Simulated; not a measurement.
Terminations of the (100) surface of silicon (Si plane on top), measured from the surface '2x1 monohydride'. Atoms come from or go to: Al: fcc Al, Br: ½ Br2(g), F: ½ F2(g), H: ½ H2(g), N: ½ N2(g), P: black phosphorus, S: ⅛ S8(g), Si: silicon, Sn: beta tin. ΔE is the energy of forming the row's surface from that one (negative: more stable at these reservoirs); the vacuum level's shift is aligned on the shared bottom. No zero-point or thermal terms. These are constructed structures in small cells; real faces may alloy, dewet or reconstruct in larger ones, and not all known structures of the face are among them. Slabs of about 11 Å, Fermi-Dirac smearing of 0.025 eV. Bottom of the slabs: dihydride, held. Relaxed from the named starts with such symmetry as they have, on meshes of like density; energies extrapolated to zero smearing; spin only where a row says so; no spin-orbit coupling, no U. Brackets mark spin-polarised runs, whose order is one that fits the cell. Where a second, spin-polarised start was run, the lower counts. A dash marks a value that is undefined for that row (no clear gap, or no work function of a gapped slab) or was not read reliably on its mesh.

These are PBE (plane waves to 420 eV, PAW) values and carry that method's errors.

```csv
surface,atoms added per 1x1,ΔE per 1x1 (eV),shift of the vacuum level (eV),work function (eV)
"top plane replaced by Al dimers, 2x1","+1 Al, -1 H, -1 Si",1.15,-1.05,–
2x1 monohydride,none,0.00,0.00,–
2x1 dimers with NH2 on every atom (like top atoms buckled by 0.5 Å),"+1 H, +1 N",-0.90,-1.80,–
2x1 dimers with SH on every atom (like top atoms buckled by 0.7 Å),+1 S,-0.60,0.30,–
"2x1 dimers with one H each [spin, 0.4 μB a cell]",-0.5 H,[?],0.07,4.49
2x1 dimers with F on every atom,"+1 F, -1 H",-3.58,1.65,–
"top plane replaced by Sn dimers, 2x1","-1 H, -1 Si, +1 Sn",[?],-0.23,4.12
3x1 monohydride and dihydride rows,+0.333 H,-0.04,0.03,–
p(2x1) symmetric dimers,-1 H,1.05,0.10,4.55
2x1 dimers with Br on every atom,"+1 Br, -1 H",[?],0.79,–
"top plane replaced by P dimers, 2x1","-1 H, +1 P, -1 Si",[?],0.88,–
1x1 with two F on every atom (started symmetric),"+2 F, -1 H",[?],2.83,–
```

Question: Fill in the missing entries.

Answer: 
- 2x1 dimers with one H each [spin, 0.4 μB a cell], ΔE per 1x1 (eV): 0.56
- top plane replaced by Sn dimers, 2x1, ΔE per 1x1 (eV): 0.71
- 2x1 dimers with Br on every atom, ΔE per 1x1 (eV): -1.14
- top plane replaced by P dimers, 2x1, ΔE per 1x1 (eV): 0.02
- 1x1 with two F on every atom (started symmetric), ΔE per 1x1 (eV): -4.94
